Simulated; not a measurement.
The parent structure is BaTiO3 in the cubic perovskite structure (space group Pm-3m, No. 221; a = 3.9699 Å).

The other end (x = 1) is SrTiO$_{3}$ in the cubic perovskite structure (space group Pm-3m, No. 221): 11.78 Å³/atom, gap 1.85 eV.

Level of theory: PBEsol/PAW, without spin-orbit coupling.

For the base:

- Band gap: 1.82 eV
- Shortest interatomic distance: 1.985 Å

One thing is altered: a fraction x = 0.5 of the Ba sites is given to Sr, ordered in a cell of 10 atoms (starting symmetry P4/mmm) and fully relaxed.

Tabulated Pauling electronegativity and covalent radius: Ba 0.89, 2.15 Å; Sr 0.95, 1.95 Å.

Starting cell:

```
CELL_PARAMETERS angstrom
     -3.93085     0.00000     0.00000
      0.00000    -3.93085     0.00000
      0.00000     0.00000     7.86171
ATOMIC_POSITIONS crystal
  Sr 0.00000 0.00000 0.00000
  Ba 0.00000 0.00000 0.50000
  Ti 0.50000 0.50000 0.25000
  Ti 0.50000 0.50000 0.75000
  O  0.00000 0.50000 0.25000
  O  0.00000 0.50000 0.75000
  O  0.50000 0.50000 0.00000
  O  0.50000 0.50000 0.50000
  O  0.50000 0.00000 0.25000
  O  0.50000 0.00000 0.75000
```

Task: What does the calculation give for the band gap after the change?

Result: The band gap rises by 0.01 eV to 1.83 eV.

Task: How does this affect the deviation of the volume from the linear?

Result: The deviation of the volume from the linear (Vegard-type) interpolation is 0.0 %.

Task: What does the calculation give for the gap character after the change?

Result: The gap character (in this cell's own zone, which can be folded) is indirect, M → Γ.

Task: What does the calculation give for the shortest interatomic distance after the change?

Result: The shortest interatomic distance drops by 0.056 Å, from 1.985 Å to 1.929 Å.

These are small ordered cells, not random alloys; other orderings at the same x differ. Stability against distortions was not tested. The final runs are not spin-polarised. Many cubic perovskites are stable only at high temperature; tilts and polar distortions were not tested. This is not the structure that BaTiO3 has at room temperature and ambient pressure. Labels are those of the standard path for the cell's own space group.
